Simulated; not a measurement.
Consider ZnCu₂SnSe₄ (space group I-42m, No. 121; a = 5.7642 Å, c = 11.5213 Å).

(Cell as relaxed with PBE.)

Levels (PAW, earlier PAW set): PBE (420 eV, spin-orbit coupling left out); r2SCAN (500 eV, spin-orbit coupling left out).

Each level relaxes its own structure.

```csv
base,PBE,r2SCAN
volume per atom,23.93 Å³,23.10 Å³
lattice parameter a,5.764 Å,5.690 Å
band gap,zero,zero
```

Perturbation: a hydrostatic pressure of 3 GPa.

```json
[
 {"quantity": "volume per atom", "PBE": "22.81 Å³", "r2SCAN": "?"},
 {"quantity": "c/a ratio", "PBE": "2.000", "r2SCAN": "?"},
 {"quantity": "band gap", "PBE": "zero", "r2SCAN": "?"}
]
```

Task: Predict the r2SCAN column.

Result: 
- volume per atom, r2SCAN: 22.15 Å³
- c/a ratio, r2SCAN: 2.007
- band gap, r2SCAN: zero

PBE's volume per atom lies 0.667 Å³ above r2SCAN's (3.0 %); PBE's c/a ratio lies 0.0078 below r2SCAN's; the two agree on the band gap. Neither level is exact; r2SCAN is the comparison here, not a measurement.

Load acts through the strain it causes; cell and atoms are relaxed under it. Whether these cells are dynamically stable was not tested. The final runs are not spin-polarised. Gaps under 0.05 eV, about the width of the smearing, are given as zero. A zero or small gap of ZnCu2SnSe4 can be the functional's error rather than a property of the material.
